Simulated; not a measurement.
**F on the 1x1 (01-12) surface of corundum (cut with top plane 2 O), one in a 1x1 cell, started at the site 'hollow Al'**

Host crystal: corundum, with a band gap (PBE, scalar-relativistic without spin-orbit coupling).

Calculation: PBE (plane waves to 420 eV, PAW).

Model: 31-atom slab, 9.1 Å thick at the start under the adsorbate (thin: gaps and levels are the slab's own), 4x4x1 mesh, Fermi-Dirac 0.01 eV, dipole correction, 14 atoms held, the rest relaxed; no symmetry held; spin-polarised, ending with about 1.0 μB a cell, a value that depends on the mesh; orders that need a larger cell were not tried, no spin-orbit, no U, no dispersion correction. Its gap by band count is narrow, 0.04 eV on this mesh, and the smearing reaches across it. At the end it is bonded to Al. In PBE it is, or lies within 0.03 eV of, the lowest of the starts that converged.

```yaml
energy of the end state, in which the adsorbate broke or entered a bond of the host, against ½ F2(g): -1.77 eV
change_of_the_step_from_the_bottom_to_the_top_vacuum_level_against_the_clean_slab: 2.66 eV
energy_released_by_relaxation: 5.11 eV
height of the binding atom over the mean of the host atoms within 0.3 Å of the top one: 1.541 Å
largest_move_of_a_host_atom: 0.44 Å
caution: the clean host was not checked against rearrangement in a larger or rattled cell
note: in the relaxation the adsorbate left its starting site by 2.0 Å
cost: around 28 core-minutes (rough)
```

A negative adsorption energy means that the adsorbate is more stable on the surface than in its reference.
